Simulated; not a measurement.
We consider spinel CdAl2O4, described by RPBE (PAW).

Settings: plane-wave cutoff 520 eV, 8×8×8 k mesh, Fermi–Dirac smearing 0.01 eV, scalar-relativistic PAW data made under PBE.

The direct gap at Γ against volume; x = 100 ln(V/11.112 Å³). One gap is withheld.

```tsv
V (Å³/atom)	x	gap (eV)
10.668	-4.08	?
10.890	-2.02	2.772
11.112	0.00	2.666
11.334	1.98	2.561
11.557	3.93	2.459
```

Problem. Fit a straight line to the rows shown, give the volume deformation potential and predict the withheld gap.

Solution. Means of the 4 rows: x̄ = 0.973, ȳ = 2.6145 eV. Σ(x − x̄)(y − ȳ) = -1.0352 and Σ(x − x̄)² = 19.663, so the slope is -0.0526 eV per unit of x, and dE_g/d ln V = -5.3 eV. At x = -4.08: 2.6145 + (-0.0526) × (-4.08 − (0.973)) = 2.880 eV. The run gives 2.879 eV, 0.001 eV below the line.

Spin–orbit coupling is not included.

Note: the volume lies 7 % above that of the published cell.

The program is a code for electronic structure.
